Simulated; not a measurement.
CsSnBr3 (Pm-3m, No. 221, 5 atoms in the cell; start mp-27214) was calculated with PBE-D4 (PAW). The run warned that a distance in the relaxed geometry lies near a switch of the dispersion term, which can move the cell.

Settings: plane-wave cutoff 500 eV, 8×8×8 k mesh, gaussian smearing 0.02 eV, scalar-relativistic PAW data made under PBE.

Cell (relaxed at this level):

```
CsSnBr3
1.0
    5.81619     0.00000     0.00000
    0.00000     5.81619     0.00000
    0.00000     0.00000     5.81619
Cs Sn Br
1 1 3
Direct
  0.00000   0.00000   0.00000
  0.50000   0.50000   0.50000
  0.50000   0.00000   0.50000
  0.00000   0.50000   0.50000
  0.50000   0.50000   0.00000
```

### Question
Estimate the band gap that the calculation returns.

### Answer

* **band gap**: 0.44 eV (on the SCF k mesh)

Note: the relaxation could not lower the start's symmetry, so the cell can be a saddle point above a distorted one.

Spin–orbit coupling is not included.

Computed values are for the static lattice.

A start named mp-… is a Materials Project structure, which need not be a measured phase.
